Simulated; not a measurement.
Results of HSE06 (plane waves, PAW) for GaSe (P-6m2, No. 187).

Settings: plane-wave cutoff 500 eV, 6×6×2 k mesh (along the axes of the cell as run), gaussian smearing 0.02 eV, scalar-relativistic PAW data made under PBE.

Cell (relaxed with r²SCAN):

```cif
data_Ga4Se4
_chemical_formula_sum 'Ga4 Se4'
_space_group_name_H-M_alt 'P 1'
_space_group_IT_number 1
_cell_length_a 3.77267
_cell_length_b 3.77267
_cell_length_c 16.66277
_cell_angle_alpha 90.000
_cell_angle_beta 90.000
_cell_angle_gamma 120.000
loop_
_space_group_symop_operation_xyz
  'x, y, z'
loop_
_atom_site_label
_atom_site_type_symbol
_atom_site_fract_x
_atom_site_fract_y
_atom_site_fract_z
_atom_site_occupancy
Ga1 Ga 0.00000 0.00000 0.07319 1
Ga2 Ga 0.00000 0.00000 0.92681 1
Ga3 Ga 0.66667 0.33333 0.42682 1
Ga4 Ga 0.66667 0.33333 0.57318 1
Se1 Se 0.66667 0.33333 0.85764 1
Se2 Se 0.66667 0.33333 0.14236 1
Se3 Se 0.33333 0.66667 0.64236 1
Se4 Se 0.33333 0.66667 0.35764 1
```

Predict the band gap.


band gap: 1.98 eV (on the SCF k mesh)

Note: the cell comes from a level without a dispersion term, which matters for the spacing of layers, chains or molecules; cell and atoms aren't relaxed at this level (largest force component 0.10 eV/Å, pressure 0.5 GPa); the cell has widely spaced layers and the level no dispersion term, so their spacing and the moduli can rest on weak binding.

Spin–orbit coupling is not included.

The computed numbers hold no vibrational or temperature effects.

Cost on a shared machine: roughly 18 core-minutes.
